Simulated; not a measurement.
## SiCl2 on the (111) surface of silicon (2x2 Si adatom at T4; a constructed slab, bottom: 4 H on 4 bottom sites), one in a cell of 52 Å², started at the site 'bridge Si-Si (span 4.5 Å)'

Level of theory: PBE (plane waves to 420 eV, PAW).

Set-up: 40 atoms, 12.9 Å thick at the start with caps and adatoms under the adsorbate (thin: gaps and levels are the slab's own); mesh 3x3x1; 0.01 eV smearing; dipole correction on; 20 atoms held, the rest relaxed; no symmetry held; no spin, no spin-orbit, no U, no dispersion correction. At the end it is bonded to 2 Si. In PBE this state lies 0.59 eV over the lowest of the starts that converged ('over Si at depth 1.3 Å', where the adsorbate broke or entered a bond of the host).

| Item | Value |
|---|---|
| adsorption energy against SiCl4(g) − Cl2(g) | 3.28 eV |
| gap of the slab on its k-mesh | 0.52 eV |
| highest filled level below the top vacuum level | 5.12 eV |
| change of the step from the bottom to the top vacuum level, against the clean slab | 0.40 eV |
| energy released by relaxation | 2.14 eV |
| height of the binding atom over the mean of the host atoms within 0.3 Å of the top one | 0.827 bohr |
| nearest host atoms of the binding atom | Si at 2.40 Å, Si at 2.54 Å, Si at 3.06 Å |
| largest move of a host atom | 0.44 Å |
| caution | the clean host was not checked against rearrangement in a larger or rattled cell |
| note | in the relaxation the adsorbate left its starting site by 1.1 Å |
| cost | roughly 30 core-minutes |

A negative adsorption energy means that the adsorbate is more stable on the surface than in its reference.
